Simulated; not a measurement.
Cell of (MgS)3/(ZnSe)5 zinc blende (110) superlattice on MgS (MgS held in this type, which need not be the stable form), with its geometry taken from a PBE run:

```xyz
16
Lattice="4.0292 0.0000 0.0000 0.0000 5.6981 0.0000 0.0000 0.0000 16.2126" Properties=species:S:1:pos:R:3 pbc="T T T"
Mg     0.0000     0.1011     0.0106
S      2.0146     1.5123    -0.0023
Mg     2.0146     2.9582     2.0116
S      0.0000     4.3716     2.0116
Mg     0.0000     0.1011     4.0125
S      2.0146     1.5123     4.0254
Zn     2.0146     2.7861     6.0240
Se     0.0000     4.2227     6.0659
Zn     0.0000    -0.0656     8.0933
Se     2.0146     1.3730     8.0719
Zn     2.0146     2.7834    10.1179
Se     0.0000     4.2165    10.1179
Zn     0.0000    -0.0656    12.1425
Se     2.0146     1.3730    12.1639
Zn     2.0146     2.7861    14.2118
Se     0.0000     4.2227    14.1698
```

These are HSE06 with spin-orbit coupling (plane waves to 420 eV, PAW) values and carry that method's errors.  Its k-point mesh 4×3×1, Fermi–Dirac width 0.01 eV. HSE06 ran on meshes of its own (4×3×1); its edges and gaps are taken over the mesh and over extra points off it, mostly where PBE has its edges.

Question: Give the plane-averaged electrostatic potential energy of an electron along the normal (the smooth PAW potential), about its mean over the cell.

Answer: 
| z (Å) | V (eV) |
|---|---|
| 0.000 | -4.06 |
| 0.135 | -3.79 |
| 0.270 | -2.93 |
| 0.405 | -1.58 |
| 0.540 | 0.02 |
| 0.676 | 1.51 |
| 0.811 | 2.54 |
| 0.946 | 3.00 |
| 1.081 | 2.97 |
| 1.216 | 2.44 |
| 1.351 | 1.35 |
| 1.486 | -0.17 |
| 1.621 | -1.77 |
| 1.756 | -3.09 |
| 1.891 | -3.94 |
| 2.027 | -4.18 |
| 2.162 | -3.80 |
| 2.297 | -2.83 |
| 2.432 | -1.42 |
| 2.567 | 0.19 |
| 2.702 | 1.64 |
| 2.837 | 2.61 |
| 2.972 | 3.01 |
| 3.107 | 2.94 |
| 3.243 | 2.36 |
| 3.378 | 1.21 |
| 3.513 | -0.34 |
| 3.648 | -1.91 |
| 3.783 | -3.17 |
| 3.918 | -3.90 |
| 4.053 | -4.03 |
| 4.188 | -3.53 |
| 4.323 | -2.48 |
| 4.458 | -1.02 |
| 4.594 | 0.59 |
| 4.729 | 1.99 |
| 4.864 | 2.88 |
| 4.999 | 3.21 |
| 5.134 | 2.88 |
| 5.269 | 1.90 |
| 5.404 | 0.71 |
| 5.539 | -0.34 |
| 5.674 | -1.15 |
| 5.810 | -1.71 |
| 5.945 | -2.00 |
| 6.080 | -2.02 |
| 6.215 | -1.76 |
| 6.350 | -1.24 |
| 6.485 | -0.50 |
| 6.620 | 0.43 |
| 6.755 | 1.54 |
| 6.890 | 2.63 |
| 7.025 | 3.28 |
| 7.161 | 3.10 |
| 7.296 | 2.21 |
| 7.431 | 1.07 |
| 7.566 | 0.03 |
| 7.701 | -0.81 |
| 7.836 | -1.44 |
| 7.971 | -1.82 |
| 8.106 | -1.93 |
| 8.241 | -1.76 |
| 8.377 | -1.32 |
| 8.512 | -0.63 |
| 8.647 | 0.29 |
| 8.782 | 1.41 |
| 8.917 | 2.55 |
| 9.052 | 3.26 |
| 9.187 | 3.13 |
| 9.322 | 2.24 |
| 9.457 | 1.07 |
| 9.592 | 0.01 |
| 9.728 | -0.85 |
| 9.863 | -1.48 |
| 9.998 | -1.86 |
| 10.133 | -1.97 |
| 10.268 | -1.80 |
| 10.403 | -1.36 |
| 10.538 | -0.67 |
| 10.673 | 0.23 |
| 10.808 | 1.33 |
| 10.944 | 2.48 |
| 11.079 | 3.23 |
| 11.214 | 3.17 |
| 11.349 | 2.32 |
| 11.484 | 1.15 |
| 11.619 | 0.06 |
| 11.754 | -0.80 |
| 11.889 | -1.44 |
| 12.024 | -1.82 |
| 12.159 | -1.93 |
| 12.295 | -1.76 |
| 12.430 | -1.32 |
| 12.565 | -0.64 |
| 12.700 | 0.24 |
| 12.835 | 1.32 |
| 12.970 | 2.45 |
| 13.105 | 3.21 |
| 13.240 | 3.20 |
| 13.375 | 2.41 |
| 13.511 | 1.29 |
| 13.646 | 0.21 |
| 13.781 | -0.68 |
| 13.916 | -1.38 |
| 14.051 | -1.84 |
| 14.186 | -2.04 |
| 14.321 | -1.96 |
| 14.456 | -1.61 |
| 14.591 | -0.99 |
| 14.726 | -0.13 |
| 14.862 | 0.97 |
| 14.997 | 2.15 |
| 15.132 | 3.01 |
| 15.267 | 3.19 |
| 15.402 | 2.73 |
| 15.537 | 1.71 |
| 15.672 | 0.24 |
| 15.807 | -1.37 |
| 15.942 | -2.75 |
| 16.078 | -3.69 |
